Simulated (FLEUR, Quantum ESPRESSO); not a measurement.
# Ho (P6_3/mmc, 2 atoms in the cell) computed with different codes at matched settings

Self-consistent single point.

```xyz
2
Lattice="1.7900 -3.1004 0.0000 1.7900 3.1004 0.0000 0.0000 0.0000 5.6200" Properties=species:S:1:pos:R:3 pbc="T T T"
Ho     1.7900     1.0335     1.4050
Ho     1.7900    -1.0335     4.2150
```
Moments meant for the start (each program seeds them in its own way; μB, in the order of the atoms Ho Ho): 4.0 4.0. FLEUR started from 3.0 on each atom. Both runs are ferromagnetic.

All programs got the same cell, k-point mesh and kind of occupations (in Quantum ESPRESSO's words: occupations = smearing; smearing = gauss; degauss = 0.0147 Ry; nspin = 2; K_POINTS = automatic 7 7 4 0 0 0); potentials, basis and cutoffs are each program's usual ones.

```
code                                                                     model  size of the net moment (μB/atom)           cutoff
----------------  ------------------------------------------------------------  --------------------------------  ---------------
Quantum ESPRESSO             PBE, SSSP 1.1.2 efficiency (PBE) pseudopotentials                              3.37            50 Ry
FLEUR             PBE, all-electron FLAPW (FLEUR), scalar-relativistic valence                              3.39  Kmax 3.8 1/bohr
```

The spread over the programs that give each value: size of the net moment within 0.02 μB/atom.

The starting cell has typed, rounded lattice constants, without a prior relaxation at this level. On Quantum ESPRESSO's run: Spin-orbit coupling is off. The magnetic order is the one reached from the typed start; others were not searched systematically. With U or open f shells several self-consistent states can exist. The f electrons are in the valence without U or exact exchange, which can misplace them near the Fermi level. Spin-orbit terms, which matter for f shells, are left out, so the moments are spin moments only, without the large orbital part of holmium's real moment.

### Question
Why do the programs differ, and what cannot be compared?

### Answer
Differences of this kind can come from the potentials, where these differ, and from what each basis and cutoff leave unconverged. The zero of total energies and Fermi levels follows the potentials and each program's conventions, so they are not compared here. FLEUR treats all electrons, but the usual bases taken here (sphere radii, linearisation, local orbitals, empty states) were not tested for convergence, so the values are no reference for the others. Site moments depend on each program's spheres or projections; the total moment of the cell does not.

Left out of this page: unnamed code (with a known weakness of the program); GPAW and Elk (failed or unconverged).
